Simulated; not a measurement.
## Pressure series in PbTiO3

Consider PbTiO3 in the cubic perovskite structure (space group Pm-3m, No. 221; a = 3.919 Å).

Cell and atoms are relaxed at each pressure.

The values are results of PBEsol (plane waves to 420 eV, PAW, no SOC), not measurements.

Candidates:
(a) pressure 22.5 GPa
(b) pressure 9 GPa
(c) pressure −2 GPa
(d) pressure 2.1 GPa

Before the change:

- Band gap: 1.57 eV

Question: Order them by band gap, highest first.

Answer: (c) pressure −2 GPa (1.59 eV), (d) pressure 2.1 GPa (1.55 eV), (b) pressure 9 GPa (1.50 eV), (a) pressure 22.5 GPa (1.38 eV)

With Pb present, leaving out spin-orbit coupling can change the band edges. Load acts through the strain it causes; cell and atoms are relaxed under it. Whether these cells are dynamically stable was not tested. Competing high-pressure phases were not computed. The final runs are not spin-polarised. Many cubic perovskites are stable only at high temperature; tilts and polar distortions were not tested. This is not the structure that PbTiO3 has at room temperature and ambient pressure.

The program is a first-principles code.
